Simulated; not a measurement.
An input for (PbS)2/(PbSe)18 rock salt (001) superlattice on PbSe:

Input:
```yaml
crystal:
  lattice:
    - [4.397338965, 0.0, 0.0]
    - [0.0, 4.397338965, 0.0]
    - [0.0, 0.0, 61.788449331]
  atoms:
    - { symbol: Pb, position: [0.0, 0.0, 0.0] }
    - { symbol: S, position: [0.5, 0.5, 0.0] }
    - { symbol: Pb, position: [0.5, 0.5, 0.0473981] }
    - { symbol: S, position: [0.0, 0.0, 0.0473981] }
    - { symbol: Pb, position: [0.0, 0.0, 0.0962417] }
    - { symbol: Se, position: [0.5, 0.5, 0.0962417] }
    - { symbol: Pb, position: [0.5, 0.5, 0.1465308] }
    - { symbol: Se, position: [0.0, 0.0, 0.1465308] }
    - { symbol: Pb, position: [0.0, 0.0, 0.1968199] }
    - { symbol: Se, position: [0.5, 0.5, 0.1968199] }
    - { symbol: Pb, position: [0.5, 0.5, 0.247109] }
    - { symbol: Se, position: [0.0, 0.0, 0.247109] }
    - { symbol: Pb, position: [0.0, 0.0, 0.2973981] }
    - { symbol: Se, position: [0.5, 0.5, 0.2973981] }
    - { symbol: Pb, position: [0.5, 0.5, 0.3476872] }
    - { symbol: Se, position: [0.0, 0.0, 0.3476872] }
    - { symbol: Pb, position: [0.0, 0.0, 0.3979763] }
    - { symbol: Se, position: [0.5, 0.5, 0.3979763] }
    - { symbol: Pb, position: [0.5, 0.5, 0.4482654] }
    - { symbol: Se, position: [0.0, 0.0, 0.4482654] }
    - { symbol: Pb, position: [0.0, 0.0, 0.4985545] }
    - { symbol: Se, position: [0.5, 0.5, 0.4985545] }
    - { symbol: Pb, position: [0.5, 0.5, 0.5488436] }
    - { symbol: Se, position: [0.0, 0.0, 0.5488436] }
    - { symbol: Pb, position: [0.0, 0.0, 0.5991327] }
    - { symbol: Se, position: [0.5, 0.5, 0.5991327] }
    - { symbol: Pb, position: [0.5, 0.5, 0.6494218] }
    - { symbol: Se, position: [0.0, 0.0, 0.6494218] }
    - { symbol: Pb, position: [0.0, 0.0, 0.6997109] }
    - { symbol: Se, position: [0.5, 0.5, 0.6997109] }
    - { symbol: Pb, position: [0.5, 0.5, 0.75] }
    - { symbol: Se, position: [0.0, 0.0, 0.75] }
    - { symbol: Pb, position: [0.0, 0.0, 0.8002891] }
    - { symbol: Se, position: [0.5, 0.5, 0.8002891] }
    - { symbol: Pb, position: [0.5, 0.5, 0.8505782] }
    - { symbol: Se, position: [0.0, 0.0, 0.8505782] }
    - { symbol: Pb, position: [0.0, 0.0, 0.9008673] }
    - { symbol: Se, position: [0.5, 0.5, 0.9008673] }
    - { symbol: Pb, position: [0.5, 0.5, 0.9511564] }
    - { symbol: Se, position: [0.0, 0.0, 0.9511564] }
basis:
  ecutwfc: 420
  ecutrho_ratio: 4
  xc_grid: 2
kpoints:
  mp_grid: { grid: [7, 7, 1] }
hamiltonian:
  xc: pbe
  dispersion: none
  pseudopotentials: { kind: paw }
scf:
  n_extra_bands: 35
  occupations: { method: fermi_dirac, width: 0.01 }
output:
  forces: true
  stress: true
  eigenstates:
    kpoints:
      - [0, 0, 0]
      - [0, 0, 0.5]
      - [0.5, 0.5, 0]
      - [0.5, 0, 0]
      - [0, 0.5, 0]
    e_range: [-4.0, 6.0]
    localisation: true
relax:
  f_tol: 0.02
  max_steps: 60
  cell: { fix: [a, b, angles], stress_tol: 0.08 }
```

Method: PBE (plane waves to 420 eV, PAW). Spin–orbit coupling is left out. Its k-point mesh 7×7×1, Fermi–Dirac width 0.01 eV.

Problem. Write the closing report of this run, without the band table and long remarks, to eight decimals at most.

Solution. 
```
SCF converged after 7 iterations
Free energy (F): -338398.243110 eV
Harris-Foulkes:  -338398.243110 eV  (|F-HF|=1.11e-9)
Internal energy: -338398.243110 eV  (E = F + TS)
E sigma→0 (E₀):  -338398.243110 eV
Fermi energy:    8.361472 eV
--- Per-component energies (eV) ---
  E_band       = -8147.974052
  E_kinetic    = 8070.152744
  E_local      = -79759.881325  (includes V_loc(G=0)·N_el)
  E_nonlocal   = -3669.942043
  E_hartree    = 37244.186601
  E_xc         = -6489.022155
  E_vxc        = -4591.091070  (∫ρ·V_xc dr)
  E_paw        = -243670.203586  (= ΣΔE_a)
  E_vpaw       = -2685.574176  (= ΣTr[D̂ρ^β])
  E_aug_tail   = -0.009509  (compensation charges beyond the density's cutoff)
  E_ewald      = -50123.523837
  E_smearing   = 0.000000  (= −TS)
  E_closure    = 0.000000  (closes the sum)
  Σ components = -338398.243110   (vs F -338398.243110, Δ=0.00e0)
--- Forces (eV/Å), atoms counted from 1 ---
  atom   1  Pb    0.00000000     0.00000000    -0.00567893
  atom   2  S      0.00000000     0.00000000     0.00741391
  atom   3  Pb    0.00000000     0.00000000     0.00567893
  atom   4  S      0.00000000     0.00000000    -0.00741391
  atom   5  Pb     0.00000000     0.00000000     0.00655471
  atom   6  Se     0.00000000     0.00000000    -0.01237770
  atom   7  Pb     0.00000000     0.00000000    -0.00336527
  atom   8  Se     0.00000000     0.00000000     0.00522984
  atom   9  Pb     0.00000000     0.00000000    -0.00164038
  atom  10  Se     0.00000000     0.00000000    -0.00018253
  atom  11  Pb     0.00000000     0.00000000     0.00102824
  atom  12  Se     0.00000000     0.00000000     0.00340057
  atom  13  Pb     0.00000000     0.00000000     0.00038080
  atom  14  Se     0.00000000     0.00000000     0.00033138
  atom  15  Pb     0.00000000     0.00000000     0.00076212
  atom  16  Se     0.00000000     0.00000000     0.00126185
  atom  17  Pb     0.00000000     0.00000000     0.00038702
  atom  18  Se     0.00000000     0.00000000     0.00046788
  atom  19  Pb     0.00000000     0.00000000     0.00019941
  atom  20  Se     0.00000000     0.00000000     0.00050393
  atom  21  Pb     0.00000000     0.00000000     0.00006676
  atom  22  Se     0.00000000     0.00000000     0.00012258
  atom  23  Pb     0.00000000     0.00000000    -0.00006676
  atom  24  Se     0.00000000     0.00000000    -0.00012258
  atom  25  Pb     0.00000000     0.00000000    -0.00019941
  atom  26  Se     0.00000000     0.00000000    -0.00050393
  atom  27  Pb     0.00000000     0.00000000    -0.00038702
  atom  28  Se     0.00000000     0.00000000    -0.00046788
  atom  29  Pb     0.00000000     0.00000000    -0.00076212
  atom  30  Se     0.00000000     0.00000000    -0.00126185
  atom  31  Pb     0.00000000     0.00000000    -0.00038080
  atom  32  Se     0.00000000     0.00000000    -0.00033138
  atom  33  Pb     0.00000000     0.00000000    -0.00102824
  atom  34  Se     0.00000000     0.00000000    -0.00340057
  atom  35  Pb     0.00000000     0.00000000     0.00164038
  atom  36  Se     0.00000000     0.00000000     0.00018253
  atom  37  Pb     0.00000000     0.00000000     0.00336527
  atom  38  Se     0.00000000     0.00000000    -0.00522984
  atom  39  Pb     0.00000000     0.00000000    -0.00655471
  atom  40  Se     0.00000000     0.00000000     0.01237770
  max |Σ_I F_I| component: 1.73e-18 eV/Å
--- Stress (GPa, compression-positive) ---
       -0.394359       0.000000       0.000000
        0.000000      -0.394359       0.000000
        0.000000       0.000000      -0.012238
  P = ⅓ Tr σ = -0.2670 GPa (-2.670 kbar)
--- Relaxed structure (3 steps of the walk, 3 accepted, 1 SCFs on fresh bases) ---
  F+E_penalty+E_count = -338398.24311011 eV   max|allowed force component| = 1.238e-2 eV/Å   (the final SCF, on the basis selected at the relaxed cell)
  cell:  # Å, volume = 1197.3548 Å³
    - [4.39733897, 0.0, 0.0]
    - [0.0, 4.39733897, 0.0]
    - [0.0, 0.0, 61.92171556]
  atoms:
    - { symbol: Pb, position: [0.0, 0.0, 0.00017891] }
    - { symbol: S, position: [0.50000000, 0.50000000, -0.00050756] }
    - { symbol: Pb, position: [0.50000000, 0.50000000, 0.04721919] }
    - { symbol: S, position: [0.0, 0.0, 0.04790566] }
    - { symbol: Pb, position: [0.0, 0.0, 0.09648353] }
    - { symbol: Se, position: [0.50000000, 0.50000000, 0.09714163] }
    - { symbol: Pb, position: [0.50000000, 0.50000000, 0.14726802] }
    - { symbol: Se, position: [0.0, 0.0, 0.14696267] }
    - { symbol: Pb, position: [0.0, 0.0, 0.19722709] }
    - { symbol: Se, position: [0.50000000, 0.50000000, 0.19735438] }
    - { symbol: Pb, position: [0.50000000, 0.50000000, 0.24752967] }
    - { symbol: Se, position: [0.0, 0.0, 0.24746801] }
    - { symbol: Pb, position: [0.0, 0.0, 0.29769015] }
    - { symbol: Se, position: [0.50000000, 0.50000000, 0.29771640] }
    - { symbol: Pb, position: [0.50000000, 0.50000000, 0.34792484] }
    - { symbol: Se, position: [0.0, 0.0, 0.34791162] }
    - { symbol: Pb, position: [0.0, 0.0, 0.39813456] }
    - { symbol: Se, position: [0.50000000, 0.50000000, 0.39814000] }
    - { symbol: Pb, position: [0.50000000, 0.50000000, 0.44836237] }
    - { symbol: Se, position: [0.0, 0.0, 0.44835860] }
    - { symbol: Pb, position: [0.0, 0.0, 0.49858509] }
    - { symbol: Se, position: [0.50000000, 0.50000000, 0.49858685] }
    - { symbol: Pb, position: [0.50000000, 0.50000000, 0.54881301] }
    - { symbol: Se, position: [0.0, 0.0, 0.54881125] }
    - { symbol: Pb, position: [0.0, 0.0, 0.59903573] }
    - { symbol: Se, position: [0.50000000, 0.50000000, 0.59903950] }
    - { symbol: Pb, position: [0.50000000, 0.50000000, 0.64926354] }
    - { symbol: Se, position: [0.0, 0.0, 0.64925810] }
    - { symbol: Pb, position: [0.0, 0.0, 0.69947326] }
    - { symbol: Se, position: [0.50000000, 0.50000000, 0.69948648] }
    - { symbol: Pb, position: [0.50000000, 0.50000000, 0.74970795] }
    - { symbol: Se, position: [0.0, 0.0, 0.74968170] }
    - { symbol: Pb, position: [0.0, 0.0, 0.79986843] }
    - { symbol: Se, position: [0.50000000, 0.50000000, 0.79993009] }
    - { symbol: Pb, position: [0.50000000, 0.50000000, 0.85017101] }
    - { symbol: Se, position: [0.0, 0.0, 0.85004372] }
    - { symbol: Pb, position: [0.0, 0.0, 0.90013008] }
    - { symbol: Se, position: [0.50000000, 0.50000000, 0.90043543] }
    - { symbol: Pb, position: [0.50000000, 0.50000000, 0.95091457] }
    - { symbol: Se, position: [0.0, 0.0, 0.95025647] }
```

Cost: very roughly 30 core-minutes.
